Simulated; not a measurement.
Functionals compared on the (0001) surface of WC-type MoN in its 1x1 cell (cut with top plane N, bottom plane N), outermost plane spacing 1.43 Å in the ideal cut (one of several cuts of this face), with 1 N a cell over the bulk's ratio, in the program (plane waves, PAW). The structure was relaxed with PBE; the other rows are single points on it. Cutoff 420 eV.

Model: 9-atom slab, Mo4N5, 11.4 Å thick at the start, 15x15x1 mesh, Fermi-Dirac 0.1 eV, dipole correction, all atoms relaxed; start symmetry kept, larger cells not searched; no spin, no spin-orbit, no U. These notes are the PBE run's.

| functional | work function of the top face (eV) | rough cost of the single point |
|---|---|---|
| PBE | 6.87 | – |
| LDA | 7.20 | very roughly 15 core-seconds |
| PBEsol | 6.93 | roughly 14 core-seconds |
| RPBE | … | about 14 core-seconds (a rough figure) |

### Question
Fill in the missing entries.

### Answer

- RPBE, work function of the top face (eV): 6.74

The program is a first-principles code.
